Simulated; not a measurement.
Consider the following.

End structure of the (11-21) surface of TiB2 in its 1x1 cell (cut with top plane Ti, bottom plane 2 B), outermost plane spacing 0.69 Å in the ideal cut:

```
CELL_PARAMETERS angstrom
      4.42526     0.00000     0.00000
      1.30866     4.22733     0.00000
      0.00000     0.00000    26.50000
ATOMIC_POSITIONS crystal
  B  0.15388 0.44957 0.31044
  B  0.44957 0.15388 0.31044
  Ti 0.59099 0.59099 0.33239
  B  0.72153 0.05118 0.35542
  B  0.05118 0.72153 0.35542
  Ti 0.17951 0.17951 0.38447
  B  0.30969 0.64226 0.40882
  B  0.64226 0.30969 0.40882
  Ti 0.77127 0.77127 0.43445
  B  0.89917 0.23316 0.46086
  B  0.23316 0.89917 0.46086
  Ti 0.36177 0.36177 0.48757
  B  0.48983 0.82304 0.51271
  B  0.82304 0.48983 0.51271
  Ti 0.95119 0.95119 0.53821
  B  0.07991 0.41314 0.56472
  B  0.41314 0.07991 0.56472
  Ti 0.54300 0.54300 0.59077
  B  0.67123 0.00599 0.61674
  B  0.00599 0.67123 0.61674
  Ti 0.13267 0.13267 0.64249
  B  0.26626 0.59490 0.66860
  B  0.59490 0.26626 0.66860
  Ti 0.72381 0.72381 0.68949
```

Set-up: 24 atoms, B16Ti8, 10.3 Å thick at the start (thin: gaps and levels are the slab's own); mesh 9x9x1; 0.1 eV smearing; dipole correction on; single point; on the structure that PBE left under its start's symmetry; no spin, no spin-orbit, no U.

Question: Predict the surface energy (mean of two unlike faces) from r2SCAN, at the PBE geometry run with an electronic-structure code.

Answer: 4.04 J/m^2

Question: Give the work function of the top face at the level r2SCAN, at the PBE geometry.

Answer: 2.89 eV
